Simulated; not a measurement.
Level of theory: PBE (plane waves to 420 eV, PAW).

Planar average of the smooth (pseudo) electrostatic potential across the slab, in eV from the highest filled level, for monolayer 1T SnS2 under +2 % biaxial strain. Near the atomic planes its shape depends on the PAW potentials and isn't that of the true potential, which is deepest at the nuclei; the flat vacuum parts are physical:

(z (Å), V (eV)): (5.28, 6.96); (5.57, 6.96); (5.87, 6.96); (6.16, 6.96); (6.45, 6.96); (6.75, 6.95); (7.04, 6.94); (7.33, 6.92); (7.63, 6.86); (7.92, 6.72); (8.21, 6.36); (8.51, 5.48); (8.80, 3.19); (9.09, -0.67); (9.39, -3.03); (9.68, -4.02); (9.97, -4.32); (10.27, -3.91); (10.56, -2.58); (10.85, -0.64); (11.15, -0.64); (11.44, -2.58); (11.73, -3.91); (12.03, -4.32); (12.32, -4.02); (12.61, -3.03); (12.91, -0.67); (13.20, 3.19); (13.49, 5.48); (13.79, 6.37); (14.08, 6.72); (14.37, 6.86); (14.67, 6.92); (14.96, 6.94); (15.25, 6.95); (15.55, 6.96); (15.84, 6.96); (16.13, 6.96); (16.43, 6.96); (16.72, 6.96)

Model: 3-atom slab, 12x12x1 mesh, Fermi-Dirac 0.025 eV, dipole correction, all atoms relaxed; held to the start's symmetry, so lower structures may exist; no spin, no spin-orbit, no U.

The vacuum level lies 6.96 eV above the highest filled level over the top face and 6.96 eV above it under the bottom face.
